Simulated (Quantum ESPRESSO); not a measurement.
Quantum ESPRESSO run on ZnGa2O4 (Fd-3m, 14 atoms in the cell): self-consistent single point.

Method of the run: PBE+U, PseudoDojo standard norm-conserving (PBE) pseudopotentials (plane waves; Quantum ESPRESSO 7.5).

```
ZnGa2O4
1.0
   -4.11294     0.00000     4.11294
    0.00000     4.11294     4.11294
   -4.11294     4.11294     0.00000
Zn Ga O
2 4 8
Cartesian
  0.00000   0.00000   0.00000
 -2.05647   2.05647   2.05647
 -5.14117   3.08470   3.08470
 -3.08470   5.14117   3.08470
 -3.08470   3.08470   5.14117
 -5.14117   5.14117   5.14117
 -3.18341   5.04246   5.04246
 -5.23988   7.09893   5.23988
 -5.04246   5.04246   3.18341
 -7.09893   5.23988   5.23988
 -3.18341   3.18341   3.18341
 -7.09893   7.09893   7.09893
 -5.04246   3.18341   5.04246
 -5.23988   5.23988   7.09893
```

Reference input (self-consistent single point, DFT, PBE, plane waves, PseudoDojo standard norm-conserving (PBE) pseudopotentials): ecutwfc = 85 Ry; occupations = smearing; smearing = gaussian; degauss = 0.0036749 Ry; potentials = {Zn: Zn.upf, Ga: Ga.upf, O: O.upf}; K_POINTS = automatic 3 3 3 0 0 0; conv_thr = 1e-09 Ry. This run's input differs from it in these lines:

```diff
@@ -42,2 +42,4 @@
 3 3 3  0 0 0
+HUBBARD {ortho-atomic}
+U Zn-3d 1
```

Log, with long lists cut:

```
     Self-consistent Calculation

     iteration #  1     ecut=    85.00 Ry     beta= 0.70

     =================== HUBBARD OCCUPATIONS ===================
     ------------------------ ATOM    1 ------------------------
     Tr[ns(  1)] =   9.96650
     eigenvalues:
       0.996  0.996  0.996  0.998  0.998
     ------------------------ ATOM    2 ------------------------
     Tr[ns(  2)] =   9.96650
     eigenvalues:
       0.996  0.996  0.996  0.998  0.998

     Number of occupied Hubbard levels =   19.9330

     total energy              =   -1711.69610833 Ry
     estimated scf accuracy    <       2.97076937 Ry

     iteration #  2     ecut=    85.00 Ry     beta= 0.70

     total energy              =   -1712.55013599 Ry
     estimated scf accuracy    <       2.59296093 Ry

     iteration #  3     ecut=    85.00 Ry     beta= 0.70

     total energy              =   -1713.03561281 Ry
     estimated scf accuracy    <       0.01315458 Ry

   [... 5 blocks of this kind left out ...]

     iteration #  9     ecut=    85.00 Ry     beta= 0.70

     total energy              =   -1713.04135997 Ry
     estimated scf accuracy    <       0.00000003 Ry

     iteration # 10     ecut=    85.00 Ry     beta= 0.70
     End of self-consistent calculation

     =================== HUBBARD OCCUPATIONS ===================
     ------------------------ ATOM    1 ------------------------
     Tr[ns(  1)] =   9.97514
     eigenvalues:
       0.996  0.996  0.996  0.999  0.999
     ------------------------ ATOM    2 ------------------------
     Tr[ns(  2)] =   9.97514
     eigenvalues:
       0.996  0.996  0.996  0.999  0.999

     Number of occupied Hubbard levels =   19.9503

     the Fermi energy is    10.6962 ev

!    total energy              =   -1713.04135998 Ry
     estimated scf accuracy    <          2.5E-10 Ry
     smearing contrib. (-TS)   =      -0.00000000 Ry
     internal energy E=F+TS    =   -1713.04135998 Ry

     Hubbard energy            =       0.00182172 Ry

     convergence has been achieved in  10 iterations

   [... lines left out ...]

     Total force =     0.065020     Total SCF correction =     0.000033

          total   stress  (Ry/bohr**3)                   (kbar)     P=      167.10
   0.00113593   0.00000000   0.00000000          167.10        0.00        0.00
   0.00000000   0.00113593  -0.00000000            0.00      167.10       -0.00
   0.00000000  -0.00000000   0.00113593            0.00       -0.00      167.10

   JOB DONE.
```

The run converged in 10 iterations. Against the reference run the pressure hardly changes (16.64 to 16.71 GPa), the largest force goes from 0.606 to 0.591 eV/Å and the gap on the mesh goes from 2.982 to 3.023 eV.

The starting cell has typed, rounded lattice constants, without a prior relaxation at this level. Its lattice was rescaled by a random factor within 2.5 % of one. Spin polarisation is off. The U value is a test value. With a pressure of about 17 GPa the cell is away from its equilibrium volume at this level.

Cost on one core of a shared machine: roughly 2 min.
